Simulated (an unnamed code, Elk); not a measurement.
An unnamed-code input for a self-consistent single point of Cu3Pd (Pm-3m, 4 atoms in the cell) (DFT, PBEsol, plane waves, PAW files made with PBE):

Unnamed-code input:
```yaml
# Cu3Pd
crystal:
  lattice:
    - [3.612165, 0.000000, 0.000000]
    - [0.000000, 3.612165, 0.000000]
    - [0.000000, 0.000000, 3.612165]
  atoms:
    - { symbol: Cu, position_ang: [0.000000, 1.806083, 1.806083] }
    - { symbol: Cu, position_ang: [1.806083, 0.000000, 1.806083] }
    - { symbol: Cu, position_ang: [1.806083, 1.806083, 0.000000] }
    - { symbol: Pd, position_ang: [0.000000, 0.000000, 0.000000] }
kpoints:
  mp_grid: { grid: [9, 9, 9] }
hamiltonian:
  xc: pbesol
  pseudopotentials: { paw: { folder: ./paw }, kind: paw }
scf:
  occupations: { method: fermi_dirac, width: 0.05 }
output:
  forces: true
  eigenvalues: true
  stress: true
```

**Question.** Write the same calculation as an input for Elk.

**Answer.** This is the input that was run for the ground state; spellings and numerical settings could be chosen otherwise. It leaves out the forces (zero here by symmetry) and the stress, which takes a separate run with task 440.

```
tasks
  0

xctype
  22

rgkmax
  7.0

rmtscf
  0.92

stype
  3

swidth
  0.00183747

avec
    6.8260025670    0.0000000000    0.0000000000
    0.0000000000    6.8260025670    0.0000000000
    0.0000000000    0.0000000000    6.8260025670

atoms
  2   : nspecies
  'Cu.in'   : spfname
  3   : natoms; atposl, bfcmt below
  0.0000000000  0.5000000000  0.5000000000    0.0 0.0 0.0
  0.5000000000  0.0000000000  0.5000000000    0.0 0.0 0.0
  0.5000000000  0.5000000000  0.0000000000    0.0 0.0 0.0
  'Pd.in'   : spfname
  1   : natoms; atposl, bfcmt below
  0.0000000000  0.0000000000  0.0000000000    0.0 0.0 0.0

ngridk
  9 9 9
```

Basis settings and potentials, where a program has them, do not carry over. This input uses DFT, PBEsol, all-electron FP-LAPW, Elk's shipped species files, default APW+lo basis.

The starting cell comes from a database of computed structures (which also holds hypothetical and non-ambient phases and stackings), without a prior relaxation at this level. Its lattice was rescaled by a random factor within 2.5 % of one. For this run, on top of that: lattice scaled by 0.98.
